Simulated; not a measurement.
CdTe under load (space group I-4m2), r2SCAN with spin-orbit coupling, rigid bands. Condition of this run: biaxial stress xx = yy = -1 GPa (compression positive) (the target of the relaxation). Band gap 0.77 eV, N_c = 6.30e17 cm⁻³ and N_v = 5.35e18 cm⁻³ at 300 K, conductivity masses along x (a = (0.00, 3.37, 3.15) Å; b = (3.37, 0.00, 3.15) Å; c = (3.37, 3.37, 0.00) Å) of 0.0913 mₑ (electrons) and 0.577 mₑ (holes). Take k_BT = 0.02585 eV.

Q: Find the intrinsic carrier density and the intrinsic Fermi level.

A: n_i = √(N_c N_v) exp(−E_g/2k_BT) = 1.84e18 × exp(−14.89) = 6.3e11 cm⁻³. The level lies (k_BT/2) ln(N_v/N_c) = 28 meV from mid-gap (positive towards the conduction band). Each 0.1 eV added to the gap lowers n_i by a factor of 6.9.

Q: What thermal injection velocity √(2k_BT/πm) limits a ballistic channel along the direction named?

A: 1.78e7 cm/s for electrons and 7.08e6 cm/s for holes, a ratio of √(m_h/m_e) = 2.51, for dilute carriers.

Rigid bands with the computed gap; masses take one relaxation time for all states.
